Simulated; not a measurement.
# CrGe (P2₁3, No. 198, 8 atoms in the cell; start mp-20861)

Level of theory: PBEsol (plane waves, PAW).

Settings: plane-wave cutoff 500 eV, 8×8×8 k mesh, Fermi–Dirac smearing 0.05 eV, spin-polarised start, scalar-relativistic PAW data made under PBE.

Cell (relaxed at this level):

Space group P2₁3 (No. 198); a = 4.700 Å, b = 4.700 Å, c = 4.700 Å, α = 90.00°, β = 90.00°, γ = 90.00°

```json
[
 {"atom": "Cr", "site": "4a", "symmetry": ".3.", "x": "0.1376", "y": "0.1376", "z": "0.1376"},
 {"atom": "Ge", "site": "4a", "symmetry": ".3.", "x": "0.8453", "y": "0.8453", "z": "0.8453"}
]
```

```yaml
band_gap: zero (no gap)
```

Note: the state is ferromagnetic, with about 0.70 μB on each Cr; this magnetic order was assumed, not searched for or taken from measurement; the relaxation could not lower the start's symmetry, so the cell can be a saddle point above a distorted one.

Spin–orbit coupling is not included.

The computed numbers hold no vibrational or temperature effects.

Computing time: about 8 core-minutes (a rough figure).

A start named mp-… is a Materials Project structure, which need not be a measured phase.

The program is a code for electronic structure.
